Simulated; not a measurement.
A structure of AlN-ML on AlN-ML (facing atoms over hollows or bridges; AlN-ML a predicted or substrate-bound sheet, here free) off equilibrium:

```yaml
crystal:
  lattice:
    - [3.12142, 0.00000, 0.00000]
    - [-1.56071, 2.70323, 0.00000]
    - [0.00000, 0.00000, 21.55000]
  atoms:
    - { symbol: Al, position: [0.33333, 0.66667, 0.41763] }
    - { symbol: N, position: [0.66667, 0.33333, 0.41763] }
    - { symbol: Al, position: [0.50000, 0.00000, 0.58237] }
    - { symbol: N, position: [0.83333, 0.66667, 0.58237] }
```

Computed with PBE+D3(BJ) (plane waves to 420 eV, PAW). Scalar-relativistic, without spin–orbit coupling. Its k-point mesh 12×12×1, Fermi–Dirac width 0.01 eV. A dipole correction is on.

Question: What forces act on the atoms (eV/Å, in the order given)?

Answer: 
| atom | Fx | Fy | Fz |
|---|---|---|---|
| Al1 | 0.000 | -0.015 | 0.096 |
| N2 | 0.000 | -0.119 | -0.064 |
| Al3 | 0.000 | 0.067 | -0.110 |
| N4 | 0.000 | 0.067 | 0.078 |
